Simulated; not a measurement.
System: ZrAl₃ (I4/mmm, No. 139). Method: PBE-D4 (plane waves, PAW).

Settings: plane-wave cutoff 520 eV, scalar-relativistic PAW data made under PBE.

Computed at the level's own relaxed cell.

### Question
What does this level give for the volume per atom, lattice constant a and c axis length?

### Answer

volume per atom: 17.00 Å³/atom
lattice constant a: 3.982 Å
c axis length: 17.153 Å

Note: the bulk modulus comes from volumes at which shape and atoms were relaxed.

Static lattice: no zero-point or thermal effects.

The program is a code for electronic structure.
